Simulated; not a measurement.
BN: alloy series

Start from BN in the zinc blende structure (space group F-43m, No. 216).

```
CELL_PARAMETERS angstrom
      0.00000     1.80285     1.80285
      1.80285     0.00000     1.80285
      1.80285     1.80285     0.00000
ATOMIC_POSITIONS crystal
  N  0.75000 0.75000 0.75000
  B  0.00000 0.00000 0.00000
```

The other end (x = 1) is BAs in the zinc blende structure (space group F-43m, No. 216): 13.55 Å³/atom, gap 1.08 eV.

As replaces a fraction x of N; each row is one arrangement (x, atoms in the cell, starting space group or random), fully relaxed.

The values are results of PBEsol (plane waves to 420 eV, PAW, no spin-orbit coupling), not measurements.

Notes on the quantities. deviation of the volume from the linear: Vegard-type) interpolation.

```csv
variant,band gap,shortest interatomic distance,deviation of the volume from the linear
base,4.30 eV,156.1 pm,–
"x(As) = 0.333, 6 atoms, I-4m2",0.63 eV,164.6 pm,-4.0 %
"x(As) = 0.333, 6 atoms, P3m1",zero,153.7 pm,-3.0 %
"x(As) = 0.5, 8 atoms, P-4m2",0.61 eV,169.8 pm,-3.6 %
"x(As) = 0.5, 8 atoms, Pmn2_1",zero,156.5 pm,-3.9 %
"x(As) = 0.5, 8 atoms, R3m",zero,152.6 pm,-0.9 %
"x(As) = 0.75, 8 atoms, Cm",___,___,___
"x(As) = 0.75, 8 atoms, R3m",zero,155.6 pm,+0.7 %
```

### Question
What belongs in the blanks?

### Answer

- x(As) = 0.75, 8 atoms, Cm, band gap: zero
- x(As) = 0.75, 8 atoms, Cm, shortest interatomic distance: 158.0 pm
- x(As) = 0.75, 8 atoms, Cm, deviation of the volume from the linear: -1.5 %

The mesh was chosen for an insulator and is coarse for the gapless case. These are small ordered cells, not random alloys; other orderings at the same x differ. Whether these cells are dynamically stable was not tested. All final runs are without spin polarisation. A zero or small gap of B2AsN and B4As3N can be the functional's error rather than a property of the material.

The program is a code for electronic structure.
